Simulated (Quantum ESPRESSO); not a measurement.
Output of a Quantum ESPRESSO run (abridged):

```
     G-vector sticks info
     --------------------
     sticks:   dense  smooth     PW     G-vecs:    dense   smooth      PW
     Sum        1417    1417    421                35845    35845    5769

     bravais-lattice index     =            5
     lattice parameter (alat)  =       8.0733  a.u.
     unit-cell volume          =     372.0831 (a.u.)^3
     number of atoms/cell      =            2
     number of atomic types    =            2
     number of electrons       =        28.00
     number of Kohn-Sham states=           18
     kinetic-energy cutoff     =      80.0000  Ry
     charge density cutoff     =     320.0000  Ry
     scf convergence threshold =      1.0E-09
     mixing beta               =       0.7000
     number of iterations used =            8  plain     mixing
     Exchange-correlation= SLA  PW   NOGX NOGC
                           (   1   4   0   0   0   0   0)

     crystal axes: (cart. coord. in units of alat)
               a(1) = (   0.500000  -0.288675   0.816497 )
               a(2) = (   0.000000   0.577350   0.816497 )
               a(3) = (  -0.500000  -0.288675   0.816497 )

     reciprocal axes: (cart. coord. in units 2 pi/alat)
               b(1) = (  1.000000 -0.577350  0.408248 )
               b(2) = (  0.000000  1.154701  0.408248 )
               b(3) = ( -1.000000 -0.577350  0.408248 )

     ./In.upf
     Pseudo is Norm-conserving + core correction, Zval = 13.0
     Using radial grid of 1894 points,  6 beta functions with:

     ./As.upf
     Pseudo is Norm-conserving + core correction, Zval = 15.0
     Using radial grid of 1326 points,  6 beta functions with:

     atomic species   valence    mass     pseudopotential
     In               13.00   114.81800     In( 1.00)
     As               15.00    74.92160     As( 1.00)

      6 Sym. Ops. (no inversion) found

     point group C_3v (3m)
     there are  3 classes
   Cartesian axes

     site n.     atom                  positions (alat units)
         1        In     tau(   1) = (   0.0000000  -0.0000000   0.0117037  )
         2        As     tau(   2) = (   0.0000000  -0.0000000   0.6123724  )

   Crystallographic axes

     site n.     atom                  positions (cryst. coord.)
         1        In     tau(   1) = (  0.0047780  0.0047780  0.0047780  )
         2        As     tau(   2) = (  0.2500000  0.2500000  0.2500000  )

     number of k points=    19  Fermi-Dirac smearing, width (Ry)=  0.0037
                       cart. coord. in units 2pi/alat
        k(    1) = (   0.0000000   0.0000000   0.0000000), wk =   0.0160000
        k(    2) = (  -0.2000000  -0.1154701   0.0816497), wk =   0.0960000
        k(    3) = (  -0.4000000  -0.2309401   0.1632993), wk =   0.0960000
   [... 16 lines left out ...]

     Dense  grid:    35845 G-vectors     FFT dimensions: (  45,  45,  45)

     Initial potential from superposition of free atoms

     starting charge      27.9969, renormalised to      28.0000

     Self-consistent Calculation

     iteration #  1     ecut=    80.00 Ry     beta= 0.70
     Davidson diagonalization with overlap

---- Real-time Memory Report at c_bands before calling an iterative solver
            82 MiB given to the printing process from OS
            50 MiB allocation reported by mallinfo(arena+hblkhd)
------------------
     ethr =  1.00E-02,  avg # of iterations =  4.1

     Threshold (ethr) on eigenvalues was too large:
     Diagonalizing with lowered threshold

     Davidson diagonalization with overlap

---- Real-time Memory Report at c_bands before calling an iterative solver
            90 MiB given to the printing process from OS
            54 MiB allocation reported by mallinfo(arena+hblkhd)
------------------
     ethr =  2.36E-04,  avg # of iterations =  2.8

     total energy              =    -344.45263546 Ry
     estimated scf accuracy    <       0.06682429 Ry

     iteration #  2     ecut=    80.00 Ry     beta= 0.70
     Davidson diagonalization with overlap

---- Real-time Memory Report at c_bands before calling an iterative solver
            94 MiB given to the printing process from OS
            61 MiB allocation reported by mallinfo(arena+hblkhd)
------------------
     ethr =  2.39E-04,  avg # of iterations =  2.8

     total energy              =    -344.46823081 Ry
     estimated scf accuracy    <       0.01799040 Ry

     iteration #  3     ecut=    80.00 Ry     beta= 0.70
     Davidson diagonalization with overlap

---- Real-time Memory Report at c_bands before calling an iterative solver
            94 MiB given to the printing process from OS
            63 MiB allocation reported by mallinfo(arena+hblkhd)
------------------
     ethr =  6.43E-05,  avg # of iterations =  2.0

     total energy              =    -344.47241972 Ry
     estimated scf accuracy    <       0.00033369 Ry

   [... 3 blocks of this kind left out ...]

     iteration #  7     ecut=    80.00 Ry     beta= 0.70
     Davidson diagonalization with overlap

---- Real-time Memory Report at c_bands before calling an iterative solver
           100 MiB given to the printing process from OS
            67 MiB allocation reported by mallinfo(arena+hblkhd)
------------------
     ethr =  3.79E-10,  avg # of iterations =  2.0

     total energy              =    -344.47247893 Ry
     estimated scf accuracy    <          3.3E-09 Ry

     iteration #  8     ecut=    80.00 Ry     beta= 0.70
     Davidson diagonalization with overlap

---- Real-time Memory Report at c_bands before calling an iterative solver
           100 MiB given to the printing process from OS
            68 MiB allocation reported by mallinfo(arena+hblkhd)
------------------
     ethr =  1.20E-11,  avg # of iterations =  3.4

     End of self-consistent calculation

          k = 0.0000 0.0000 0.0000 (  4573 PWs)   bands (ev):

   -27.3321 -27.3245 -27.3245 -27.3148 -27.3148  -6.5864  -6.5574  -6.5574
    -6.4377  -6.4377  -4.1213   7.4005   7.7162   7.8918   7.8918  11.6175
    11.6175  11.7573

     occupation numbers
     1.0000   1.0000   1.0000   1.0000   1.0000   1.0000   1.0000   1.0000
     1.0000   1.0000   1.0000   0.9999   0.9726   0.5148   0.5148   0.0000
     0.0000   0.0000

          k =-0.2000-0.1155 0.0816 (  4498 PWs)   bands (ev):

   -27.3320 -27.3245 -27.3244 -27.3147 -27.3146  -6.6151  -6.5626  -6.5462
    -6.4381  -6.4361  -3.7210   4.7725   7.3148   7.4828   8.9390  12.1361
    12.2741  12.3967

     occupation numbers
     1.0000   1.0000   1.0000   1.0000   1.0000   1.0000   1.0000   1.0000
     1.0000   1.0000   1.0000   1.0000   1.0000   0.9997   0.0000   0.0000
     0.0000   0.0000

   [... 17 blocks of this kind left out ...]

     the Fermi energy is     7.8947 ev

!    total energy              =    -344.47247894 Ry
     estimated scf accuracy    <          5.2E-10 Ry
     smearing contrib. (-TS)   =      -0.00009005 Ry
     internal energy E=F+TS    =    -344.47238889 Ry

     The total energy is F=E-TS. E is the sum of the following terms:
     one-electron contribution =    -177.25621053 Ry
     hartree contribution      =     104.59974073 Ry
     xc contribution           =     -86.22581164 Ry
     ewald contribution        =    -185.59010745 Ry

     convergence has been achieved in   8 iterations

     Forces acting on atoms (cartesian axes, Ry/au):

     atom    1 type  1   force =     0.00000000    0.00000000   -0.01551097
     atom    2 type  2   force =     0.00000000    0.00000000    0.01551097

     Total force =     0.021936     Total SCF correction =     0.000070

          total   stress  (Ry/bohr**3)                   (kbar)     P=       -3.97
  -0.00007457   0.00000000   0.00000000          -10.97        0.00        0.00
   0.00000000  -0.00007457  -0.00000000            0.00      -10.97       -0.00
  -0.00000000  -0.00000000   0.00006818           -0.00       -0.00       10.03

   JOB DONE.
```

Task: Reconstruct the input of this run.

Result: Other spellings and defaults could give the same log, and not every line can be read from it. The input that was run (DFT, LDA (PW92), plane waves, PseudoDojo standard norm-conserving (LDA) pseudopotentials):

```fortran
&CONTROL
   calculation = 'scf',
   prefix = 'pwscf',
   outdir = './tmp',
   pseudo_dir = './',
   verbosity = 'high',
   tprnfor = .true.,
   tstress = .true.,
/
&SYSTEM
   ibrav = 5,
   A = 4.2722118927,
   cosAB = 0.500000000000,
   nat = 2,
   ntyp = 2,
   ecutwfc = 80,
   occupations = 'smearing',
   smearing = 'fd',
   degauss = 0.0036749,
/
&ELECTRONS
   conv_thr = 1.0d-9,
   mixing_beta = 0.7,
/
ATOMIC_SPECIES
In   114.8180  In.upf
As    74.9216  As.upf
ATOMIC_POSITIONS {crystal}
In    0.0047780000    0.0047780000    0.0047780000
As    0.2500000000    0.2500000000    0.2500000000
K_POINTS {automatic}
5 5 5  0 0 0
```

The starting cell has typed, rounded lattice constants, without a prior relaxation at this level. Its lattice was rescaled by up to half a per cent. One atom was moved a little off its site on purpose. The run gives no clean gap (levels at the Fermi energy touch, overlap or are partly filled at this smearing), which alone does not show that the compound is a metal.
